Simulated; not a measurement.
Input and output of a self-consistent single point for the (110) slab of CsAu (cut from a parent of space group no. 221; 8 atoms in the cell) (unnamed code).

Method of the run: LDA (PW92), default PAW files made with PBE (plane waves; the unnamed code).

```xyz
8
Lattice="4.3043 0.0000 0.0000 0.0000 6.0871 0.0000 0.0000 0.0000 23.1307" Properties=species:S:1:pos:R:3 pbc="T T T"
Cs     0.0000     3.0436     7.0000
Au     2.1521     0.0000     7.0000
Cs     0.0000     0.0000    10.0436
Au     2.1521     3.0436    10.0436
Cs     0.0000     3.0436    13.0872
Au     2.1521     0.0000    13.0872
Cs     0.0000     0.0000    16.1307
Au     2.1521     3.0436    16.1307
```

Reference input (self-consistent single point, DFT, LDA (PW92), plane waves, default PAW files made with PBE): basis.ecutwfc = 420 eV; kpoints.mp_grid.grid = 4 3 1; hamiltonian.xc = lda; hamiltonian.pseudopotentials = {kind: paw} (the program's default PAW files); scf.occupations.method = fermi_dirac; scf.occupations.width = 0.02 eV. This run's input differs from it in these lines:

Unnamed-code input:
```diff
@@ -18,3 +18,3 @@
 kpoints:
-  mp_grid: { grid: [4, 3, 1] }
+  mp_grid: { grid: [9, 7, 1] }
 hamiltonian:
```

The program printed (abridged):

```
SCF iter   1: F=—  HF=-73479.485851 eV  |F-HF|=—  |Δ(HF+E_count)|=         —  Δρ=2.69e-3  dr2=6.28e-2  ethr=1.77e-3  ⟨swp⟩=10.3  Hψ=6669  notcnv=0  defer=5
all-band conjugate gradients solve this SCF's bands
preconditioner: auto → Resta (q_TF=auto, 2.059 Å⁻¹)
SCF iter   2: F=—  HF=-73479.474374 eV  |F-HF|=—  |Δ(HF+E_count)|=   1.15e-2  Δρ=1.32e-3  dr2=1.01e-2  ethr=5.60e-5  ⟨swp⟩=2.6  Hψ=2483  notcnv=0  defer=125
   [... lines left out ...]
SCF iter   5: F=—  HF=-73479.472731 eV  |F-HF|=—  |Δ(HF+E_count)|=   1.09e-4  Δρ=3.45e-5  dr2=1.07e-5  ethr=5.88e-8  ⟨swp⟩=2.2  Hψ=2073  notcnv=0  defer=125
SCF iter   6: F=—  HF=-73479.472731 eV  |F-HF|=—  |Δ(HF+E_count)|=   3.51e-7  Δρ=8.80e-6  dr2=5.51e-7  ethr=9.58e-9  ⟨swp⟩=2.0  Hψ=2155  notcnv=0  defer=125
SCF iter   7: F=—  HF=-73479.472731 eV  |F-HF|=—  |Δ(HF+E_count)|=   2.42e-7  Δρ=3.90e-6  dr2=1.59e-7  ethr=8.93e-11  ⟨swp⟩=14.2  Hψ=6820  notcnv=0
SCF iter   8: F=-73479.472731 eV  HF=-73479.472731 eV  |F-HF|=4.02e-9  |Δ(HF+E_count)|=   1.42e-8  Δρ=1.14e-6  dr2=1.33e-8  ethr=8.93e-11  ⟨swp⟩=4.4  Hψ=4310  notcnv=0
SCF 1 converged in 8 iterations: F = -73479.472731 eV  dr2 = 1.33e-8
Free energy (F): -73479.472731 eV
Internal energy: -73479.472731 eV  (E = F + TS)
E sigma→0 (E₀):  -73479.472731 eV
Fermi energy:    1.882939 eV
--- Forces (eV/Å), atoms counted from 1 ---
  atom   1  Cs     0.00000000    -0.00000000     0.18802032
  atom   2  Au    -0.00000000    -0.00000000     0.26674646
  atom   3  Cs    -0.00000000    -0.00000000    -0.03281954
  atom   4  Au     0.00000000    -0.00000000    -0.04251243
  atom   5  Cs     0.00000000    -0.00000000     0.03281954
  atom   6  Au    -0.00000000    -0.00000000     0.04251243
  atom   7  Cs    -0.00000000    -0.00000000    -0.18802032
  atom   8  Au     0.00000000    -0.00000000    -0.26674646
--- Stress (GPa, compression-positive) ---
       -1.142878      -0.000000       0.000000
       -0.000000      -1.696853      -0.000000
        0.000000      -0.000000      -1.037066
  P = ⅓ Tr σ = -1.2923 GPa (-12.923 kbar)
  The stress holds the Pulay correction. Without it, at fixed plane waves, as pw.x and ABINIT print it: P = -1.2953 GPa
```

The run converged in 8 iterations. Against the reference run the free energy goes down by 2.3 meV/atom, the largest force hardly changes (0.265 to 0.267 eV/Å) and the gap on the mesh goes from 1.416 to 1.494 eV.

The starting cell comes from a database of computed structures (which also holds hypothetical and non-ambient phases and stackings), without a prior relaxation at this level. The slab is cut from that crystal, and its faces are unrelaxed. Its lattice was rescaled by up to half a per cent. Spin-orbit coupling is off. Another mesh or the band path of this cell gives a smaller gap, so this value is not converged in the mesh.

Cost on one core of a shared machine: roughly 60 s.
